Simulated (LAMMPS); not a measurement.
Molecular dynamics of a melt of ZnSe (zinc blende) with 50 % of Se sites S, 1728 atoms, cooled from 2660 K to 300 K at 1e+13 K/s, at zero pressure.

All values are model results, not measurements: classical MD, pair style sw, file CdTeZnSeHgS0.sw; code LAMMPS.

```yaml
state_found: glass
density: 4.49 g/cm³ (one sample)
volume_per_atom: 22.3 Å³ (one sample)
enthalpy_per_atom: -2.525 eV (one sample)
first peak of g(r), S-Zn: 2.40 Å, height 11.8
coordination number of S by Zn: 4.10 (counted to 3.30 Å)
coordination number of Zn by S: 2.05 (counted to 3.30 Å)
first peak of g(r), Se-Zn: 2.49 Å, height 9.8
coordination number of Se by Zn: 3.88 (counted to 3.34 Å)
coordination number of Zn by Se: 1.94 (counted to 3.34 Å)
most common S-Zn-Se angle: in the 3° bin centred on 109.5° (mean of all 109°)
most common Se-Zn-Se angle: in the 3° bin centred on 109.5° (mean of all 108°)
most common S-Zn-S angle: in the 3° bin centred on 103.5° (mean of all 109°)
mean_frequency_of_the_velocity_spectrum: 6.7 THz
energy above the random crystal at 0 K: 0.274 eV/atom
cost: around 14 core-minutes (rough)
```

Potential: file CdTeZnSeHgS0.sw of the LAMMPS distribution; its header cites Zhou, Ward, Martin, van Swol, Cruz-Campa, and D. Zubia, Phys. Rev. B, 88, 085309 (2013).

```csv
T (K),volume (Å³/atom)
2621,26.481
2542,25.971
2463,25.660
2385,25.482
2306,25.192
2227,24.816
2149,24.560
2070,24.421
1991,24.033
1913,23.803
1834,23.742
1755,23.476
1677,23.375
1598,23.273
1519,23.148
1441,23.072
1362,22.968
1283,22.864
1205,22.790
1126,22.802
1047,22.776
968.7,22.698
890.0,22.630
811.3,22.587
732.7,22.542
654.0,22.506
575.3,22.465
496.7,22.430
418.0,22.397
339.3,22.369
```
